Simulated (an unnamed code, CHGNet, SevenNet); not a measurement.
CdCO3 (R-3c, No. 167): c axis length by level of theory

No measured value is used here.

```json
[
 {"level (code)": "CHGNet-r²SCAN (CHGNet)", "value (Å)": "16.615"},
 {"level (code)": "SevenNet-0 (SevenNet)", "value (Å)": "16.604"},
 {"level (code)": "SevenNet-l3i5 (SevenNet)", "value (Å)": "16.629"},
 {"level (code)": "LDA (unnamed code)", "value (Å)": "15.742"},
 {"level (code)": "PBE (unnamed code)", "value (Å)": "16.635"},
 {"level (code)": "PBEsol (unnamed code)", "value (Å)": "16.188"},
 {"level (code)": "PBE-D3(BJ) (unnamed code)", "value (Å)": "16.326"},
 {"level (code)": "PBE-D4 (unnamed code)", "value (Å)": "16.301"},
 {"level (code)": "r²SCAN (unnamed code)", "value (Å)": "16.298"},
 {"level (code)": "r²SCAN-D4 (unnamed code)", "value (Å)": "16.188"},
 {"level (code)": "r²SCAN+rVV10 (unnamed code)", "value (Å)": "16.112"}
]
```

The unnamed code's density-functional and Hartree–Fock values are scalar-relativistic unless marked +SOC, with PAW data made under PBE.

Machine-learned potentials (CHGNet-r²SCAN, SevenNet-0, SevenNet-l3i5) are trained on DFT data, which may include these solids.

The unnamed code is an electronic-structure program.
